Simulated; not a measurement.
The reference is Pd in the fcc (Cu type) structure (space group Fm-3m, No. 225; relaxed with 0.1 eV smearing).

```yaml
crystal:
  lattice:
    - [0.00000, 1.97275, 1.97275]
    - [1.97275, 0.00000, 1.97275]
    - [1.97275, 1.97275, 0.00000]
  atoms:
    - { symbol: Pd, position: [0.00000, 0.00000, 0.00000] }
```

Cartesian axes are those of the cell as printed.

Method: plane-wave PAW DFT at the PBE level (unnamed code 420 eV), no SOC.

Perturbation: the cell is stretched by 1.00 % along z with no lateral relaxation, atoms relaxed at fixed cell.

Question: What happens to the energy relative to the base?

Answer: The energy increases by 1.0 meV/atom.

Question: How does this affect the stress?

Answer: The stress (xx, yy, zz, yz, xz, xy; compression positive) is (-1.4, -1.4, -2.0, 0.0, 0.0, 0.0) GPa.

The cells carry an imposed strain or load. No phonon test of stability was made. All final runs are without spin polarisation.
